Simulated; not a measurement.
```yaml
crystal:
  lattice:
    - [3.21717, 0.00000, 0.00000]
    - [-1.60858, 2.78615, 0.00000]
    - [0.00000, 0.00000, 62.97533]
  atoms:
    - { symbol: Ga, position: [0.00000, 0.00000, 0.99996] }
    - { symbol: N, position: [0.00000, 0.00000, 0.03127] }
    - { symbol: Ga, position: [0.66667, 0.33333, 0.04159] }
    - { symbol: N, position: [0.66667, 0.33333, 0.07292] }
    - { symbol: Ga, position: [0.33333, 0.66667, 0.08328] }
    - { symbol: N, position: [0.33333, 0.66667, 0.11461] }
    - { symbol: Ga, position: [0.00000, 0.00000, 0.12497] }
    - { symbol: N, position: [0.00000, 0.00000, 0.15630] }
    - { symbol: Ga, position: [0.66667, 0.33333, 0.16668] }
    - { symbol: N, position: [0.66667, 0.33333, 0.19798] }
    - { symbol: Ga, position: [0.00000, 0.00000, 0.20832] }
    - { symbol: N, position: [0.00000, 0.00000, 0.23963] }
    - { symbol: Ga, position: [0.66667, 0.33333, 0.24994] }
    - { symbol: N, position: [0.66667, 0.33333, 0.28127] }
    - { symbol: Ga, position: [0.33333, 0.66667, 0.29165] }
    - { symbol: N, position: [0.33333, 0.66667, 0.32296] }
    - { symbol: Ga, position: [0.66667, 0.33333, 0.33330] }
    - { symbol: N, position: [0.66667, 0.33333, 0.36461] }
    - { symbol: Ga, position: [0.33333, 0.66667, 0.37492] }
    - { symbol: N, position: [0.33333, 0.66667, 0.40626] }
    - { symbol: Ga, position: [0.00000, 0.00000, 0.41661] }
    - { symbol: N, position: [0.00000, 0.00000, 0.44795] }
    - { symbol: Ga, position: [0.66667, 0.33333, 0.45830] }
    - { symbol: N, position: [0.66667, 0.33333, 0.48963] }
    - { symbol: Ga, position: [0.33333, 0.66667, 0.50001] }
    - { symbol: N, position: [0.33333, 0.66667, 0.53131] }
    - { symbol: Ga, position: [0.66667, 0.33333, 0.54165] }
    - { symbol: N, position: [0.66667, 0.33333, 0.57296] }
    - { symbol: Ga, position: [0.33333, 0.66667, 0.58327] }
    - { symbol: N, position: [0.33333, 0.66667, 0.61460] }
    - { symbol: Ga, position: [0.00000, 0.00000, 0.62499] }
    - { symbol: N, position: [0.00000, 0.00000, 0.65629] }
    - { symbol: Ga, position: [0.33333, 0.66667, 0.66663] }
    - { symbol: N, position: [0.33333, 0.66667, 0.69794] }
    - { symbol: Ga, position: [0.00000, 0.00000, 0.70825] }
    - { symbol: N, position: [0.00000, 0.00000, 0.73959] }
    - { symbol: Ga, position: [0.66667, 0.33333, 0.74995] }
    - { symbol: N, position: [0.66667, 0.33333, 0.78128] }
    - { symbol: Ga, position: [0.33333, 0.66667, 0.79163] }
    - { symbol: N, position: [0.33333, 0.66667, 0.82296] }
    - { symbol: Ga, position: [0.00000, 0.00000, 0.83334] }
    - { symbol: N, position: [0.00000, 0.00000, 0.86465] }
    - { symbol: Ga, position: [0.33333, 0.66667, 0.87499] }
    - { symbol: N, position: [0.33333, 0.66667, 0.90630] }
    - { symbol: Ga, position: [0.00000, 0.00000, 0.91661] }
    - { symbol: N, position: [0.00000, 0.00000, 0.94794] }
    - { symbol: Ga, position: [0.66667, 0.33333, 0.95832] }
    - { symbol: N, position: [0.66667, 0.33333, 0.98962] }
```

Calculation: PBE (plane waves to 420 eV, PAW). Scalar-relativistic, without spin–orbit coupling; PBE gaps are too small against experiment. Its k-point mesh 9×9×1, Fermi–Dirac width 0.01 eV.

Problem. Which polytype is this, and how does it compare with the cubic form?

Solution. GaN 24R (hccchhch), stacking ACBACACBCBACBCBABACBABAC, hexagonality 50 %, space group R3m (a stacking that need not occur in nature); -2.7 meV/atom against 3C, layer spacing over a = 0.8156 (ideal 0.8165).
